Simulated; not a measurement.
zinc blende CdSe, (001) cell, strained to CdS -1.0% (CdSe held in this type, which need not be the stable form; held in plane at the lattice of CdS strained by -1 %): strain -5.32 and -5.32 % in plane, +7.03 % along the normal after relaxing.

```xyz
4
Lattice="4.1483 0.0000 0.0000 0.0000 4.1483 0.0000 0.0000 0.0000 6.6316" Properties=species:S:1:pos:R:3 pbc="T T T"
Cd     0.0000     0.0000     0.0000
Se     2.0742     0.0000     1.6579
Cd     2.0742     2.0742     3.3158
Se     0.0000     2.0742     4.9737
```

Values marked by level come from PBE (plane waves to 420 eV, PAW); r2SCAN (plane waves to 500 eV, PAW); PBE with spin-orbit coupling (plane waves to 420 eV, PAW); HSE06 (plane waves to 420 eV, PAW); HSE06 with spin-orbit coupling (plane waves to 420 eV, PAW). Geometries and values that name no level are of the first. Values not marked SOC have no spin–orbit coupling; PBE gaps are too small against experiment. Its k-point mesh 8×8×5, Fermi–Dirac width 0.01 eV. HSE06 ran on meshes of its own (5×5×3, 4×4×3); its edges and gaps are taken over the mesh and over extra points off it, mostly where PBE has its edges.

All levels ran on one geometry.

```csv
level,mesh,gap (eV),valence edge over the mean potential (eV),conduction edge (eV)
PBE,8×8×5,0.38,0.79,1.16
r2SCAN,8×8×5,0.86,0.49,1.35
HSE06,5×5×3,1.30,0.22,1.52
PBE+SOC,8×8×5,0.26,0.90,1.16
HSE06+SOC,4×4×3,1.17,0.35,1.53
```
